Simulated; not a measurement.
**A computed series for IrO2: alloy series**

Base system: IrO2 in the rutile structure (space group P4_2/mnm, No. 136; a = 4.4718 Å, c = 3.1536 Å).

The other end (x = 1) is OsO2 in the rutile structure (space group P4_2/mnm, No. 136; a model cell): 10.52 Å³/atom, gap zero.

Os replaces a fraction x of Ir; each row is one arrangement (x, atoms in the cell, starting space group or random), fully relaxed.

Calculations: PBEsol, PAW, 420 eV (scalar-relativistic without spin-orbit coupling).

Notes on the quantities. deviation of the volume from the linear: Vegard-type) interpolation.

```tsv
change	deviation of the volume from the linear	shortest interatomic distance
base	–	1.953 Å
x(Os) = 0.25, 12 atoms, Cmmm	+0.1 %	1.925 Å
x(Os) = 0.5, 12 atoms, P-42_1m	+0.1 %	?
x(Os) = 0.5, 12 atoms, I4_1md	+0.1 %	1.940 Å
x(Os) = 0.75, 12 atoms, Immm	+0.1 %	1.933 Å
x(Os) = 0.75, 12 atoms, C2/m	0.0 %	?
```

Task: Fill in the withheld entries from the trend.

Result: 
- x(Os) = 0.5, 12 atoms, P-42_1m, shortest interatomic distance: 1.939 Å
- x(Os) = 0.75, 12 atoms, C2/m, shortest interatomic distance: 1.934 Å

These are small ordered cells, not random alloys; other orderings at the same x differ. No phonon test of stability was made. No Hubbard U is applied, and correlation can decide whether such a compound is a metal. All final runs are without spin polarisation. An odd electron count without spin: OsIr3O8 and Os3IrO8.
